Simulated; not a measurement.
Be on the Ga site in beta Ga2O3: one set of geometries, relaxed with PBE, evaluated (PAW, plane waves to 420 eV, 500 eV under r2SCAN) with PBE, r2SCAN.

Set-up: 120-site cell; 2×2×2 shifted k-points; start: the Ga(1) site; charged states image-corrected; finite-size errors of tenths of an eV; flagged in the runs: a host whose relaxation on this sampling wasn't shown to rest.

```json
[
 {"quantity": "host gap (eV)", "PBE": "2.01", "r2SCAN": "[?]"},
 {"quantity": "ε(+1/0) above the VBM (eV)", "PBE": "not bound", "r2SCAN": "not settled"},
 {"quantity": "ε(0/−1) above the VBM (eV)", "PBE": "0.28", "r2SCAN": "[?]"},
 {"quantity": "neutral formation energy against hcp Be, alpha gallium (eV)", "PBE": "0.70", "r2SCAN": "[?]"},
 {"quantity": "largest moment on one atom at charge 0 (μB)", "PBE": "0.20", "r2SCAN": "[?]"}
]
```

Task: Given the lower rungs, what does r2SCAN give?

Result: 
- host gap (eV), r2SCAN: 2.65
- ε(0/−1) above the VBM (eV), r2SCAN: 0.34
- neutral formation energy against hcp Be, alpha gallium (eV), r2SCAN: 1.38
- largest moment on one atom at charge 0 (μB), r2SCAN: 0.25

"Not bound" means that the carrier spreads over host band states in this cell; a shallow level, bound over tens of ångströms, can't be resolved here. The small moments at charge 0 show a hole spread over several atoms. PBE and r2SCAN tend to spread holes on oxygen too far, which puts such acceptor levels too close to the VBM; hybrids with enough exact exchange localise the hole and give a deep acceptor.

The program is a first-principles code.
